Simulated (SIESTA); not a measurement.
# Convergence study of the k-point mesh at a smearing width of 0.02 eV for Lu (P-3m1, 2 atoms in the cell)

```
CELL_PARAMETERS angstrom
      1.74125    -3.01593     0.00000
      1.74125     3.01593     0.00000
      0.00000     0.00000     5.52225
ATOMIC_POSITIONS crystal
  Lu 0.33333 0.66667 0.25905
  Lu 0.66667 0.33333 0.75000
```

Computed with GGA PBE, numerical atomic orbitals DZP, PseudoDojo PBE standard norm-conserving potentials (rewritten from UPF to PSML) (SIESTA).

Base settings: XC.functional = GGA; XC.authors = PBE; potentials = PseudoDojo PBE standard; PAO.BasisSize = DZP; PAO.EnergyShift = 0.01 Ry; MeshCutoff = 400 Ry; kgrid.MonkhorstPack = 5 5 3; OccupationFunction = MP; OccupationMPOrder = 0; ElectronicTemperature = 100 meV.

In this ladder: ElectronicTemperature = 20 meV.

Only quantities that move along the ladder and can be compared are tabulated.

The starting cell has typed, rounded lattice constants, without a prior relaxation at this level. Its lattice was rescaled by up to half a per cent. One atom was moved a little off its site on purpose. Values carry the incompleteness of an atom-centred basis. Without a gap this mesh is coarse (it stands for a supercell whose shortest vector is 17 Å).

Steps (kgrid.MonkhorstPack): 4 4 2; 5 5 3; 6 6 3; 7 7 4; 8 8 5; 10 10 6; 12 12 7; 14 14 8; 17 17 10; 21 21 12; 26 26 14.

Task: What is the coarsest kgrid.MonkhorstPack that holds the free energy within 1 meV/atom of the last step, with all finer ones?

Result: 17 17 10; the step before is off by 1.3 meV/atom.

Task: What is the coarsest kgrid.MonkhorstPack that holds the pressure within 0.05 GPa of the last step, with all finer ones?

Result: 17 17 10; the step before is off by 0.05 GPa.

Task: What is the coarsest kgrid.MonkhorstPack that holds the forces within 0.005 eV/Å of the last step, with all finer ones?

Result: 12 12 7; the step before is off by 0.016 eV/Å.

| kgrid.MonkhorstPack | free energy less the last step's (meV/atom) | pressure (GPa) | largest difference of a force vector from the last step's (eV/Å) |
|---|---|---|---|
| 4 4 2 | 19.19 | 2.55 | 0.122 |
| 5 5 3 | 34.50 | 1.69 | 0.033 |
| 6 6 3 | 1.40 | 0.82 | 0.012 |
| 7 7 4 | -6.86 | 1.16 | 0.031 |
| 8 8 5 | 5.91 | 1.46 | 0.019 |
| 10 10 6 | -0.23 | 1.14 | 0.016 |
| 12 12 7 | -0.27 | 1.33 | 0.004 |
| 14 14 8 | -1.26 | 1.21 | 0.003 |
| 17 17 10 | -0.42 | 1.24 | 0.002 |
| 21 21 12 | -0.03 | 1.25 | 0.000 |
| 26 26 14 | 0.00 | 1.27 | 0.000 |
